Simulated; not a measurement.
# PBE against r2SCAN: Rh, tensor shear ε_xy = +0.27 %

The parent structure is Rh in the fcc (Cu type) structure (space group Fm-3m, No. 225; a = 3.832 Å; relaxed with 0.1 eV smearing). Axes: x, y, z lie along the cube axes.

(Cell as relaxed with PBE.)

Levels (PAW): PBE (420 eV, no spin-orbit coupling); r2SCAN (500 eV, no SOC).

Each level relaxes its own structure.

```csv
base,PBE,r2SCAN
volume per atom,14.07 Å³,13.73 Å³
lattice parameter a,3.832 Å,3.802 Å
band gap,zero,zero
```

Now apply this change: a pure shear with ε_xy = ε_yx = 0.0027, atoms relaxed at fixed cell.

| quantity | PBE | r2SCAN |
|---|---|---|
| energy relative to the base (free energy F) | +0.2 meV/atom | ___ |
| shortest interatomic distance | 2.702 Å | ___ |
| pressure (mean of the normal stresses, compression positive) | 0.0 GPa | ___ |

Given the PBE results, estimate those of r2SCAN.


- energy relative to the base (free energy F), r2SCAN: +0.2 meV/atom
- shortest interatomic distance, r2SCAN: 2.681 Å
- pressure (mean of the normal stresses, compression positive), r2SCAN: 0.0 GPa

PBE's shortest interatomic distance lies 0.021 Å above r2SCAN's (0.8 %); the two agree on the energy relative to the base and pressure. Neither level is exact; r2SCAN is the comparison here, not a measurement.

The cells carry an imposed strain or load. Whether these cells are dynamically stable was not tested. All final runs are without spin polarisation.
